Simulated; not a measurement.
PbTe (rock salt type) under epitaxial strain on (110)

In-plane vectors held, the normal and the atoms relaxed at PBE; strains carry about 0.1 % of mesh error. Materials are held in the type named, stable or not.

Methods: PBE (plane waves to 420 eV, PAW); r2SCAN (plane waves to 500 eV, PAW); PBE with spin-orbit coupling (plane waves to 420 eV, PAW); HSE06 (plane waves to 420 eV, PAW); HSE06 with spin-orbit coupling (plane waves to 420 eV, PAW). Geometries and values that name no level are of the first. Values not marked SOC have no spin–orbit coupling. HSE06 ran on meshes of its own (5×3×4, 4×3×4, 4×3×5); its edges and gaps are taken over the mesh and over extra points off it, mostly where PBE has its edges.

```json
[
 {"in-plane lattice of": "PbSe", "strain a1 (%)": "-5.33", "strain a2 (%)": "-5.40", "strain along the normal (%)": "+3.88", "PBE gap (eV)": "0.06", "HSE06 gap (eV)": "0.36", "HSE06+SOC gap (eV)": "0.00"},
 {"in-plane lattice of": "SrSe", "strain a1 (%)": "-4.19", "strain a2 (%)": "-4.19", "strain along the normal (%)": "+2.99", "PBE gap (eV)": "0.26", "HSE06 gap (eV)": "–", "HSE06+SOC gap (eV)": "–"},
 {"in-plane lattice of": "SnTe", "strain a1 (%)": "-2.42", "strain a2 (%)": "-2.42", "strain along the normal (%)": "+1.72", "PBE gap (eV)": "0.54", "HSE06 gap (eV)": "0.89", "HSE06+SOC gap (eV)": "0.00"},
 {"in-plane lattice of": "SrTe", "strain a1 (%)": "+2.30", "strain a2 (%)": "+2.30", "strain along the normal (%)": "-1.47", "PBE gap (eV)": "0.70", "HSE06 gap (eV)": "1.10", "HSE06+SOC gap (eV)": "0.17"}
]
```
